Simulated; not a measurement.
A calculation on InSe (P-6m2, No. 187; layered, two layers per cell) returned lattice constant a 4.087 Å, lattice parameter c 18.601 Å, equilibrium volume per atom 33.63 Å³/atom.

### Question
Which level of theory produced these numbers?
A) r²SCAN-D4
B) PBEsol
C) PBE
D) r²SCAN+rVV10

### Answer
C, PBE

The others give: PBEsol 4.009 Å, 16.853 Å, 29.32 Å³/atom; r²SCAN+rVV10 4.019 Å, 16.840 Å, 29.44 Å³/atom; r²SCAN-D4 4.028 Å, 16.980 Å, 29.83 Å³/atom.

Unless a cell is named, each level is at its own relaxed cell (PBE 33.63, PBEsol 29.32, r²SCAN-D4 29.83, r²SCAN+rVV10 29.44 Å³/atom).

Caveats: the relaxation could not lower the start's symmetry, so the cell can be a saddle point above a distorted one (PBEsol, r²SCAN+rVV10, r²SCAN-D4, PBE). The program's density-functional and Hartree–Fock values are scalar-relativistic unless marked +SOC, with PAW data made under PBE.
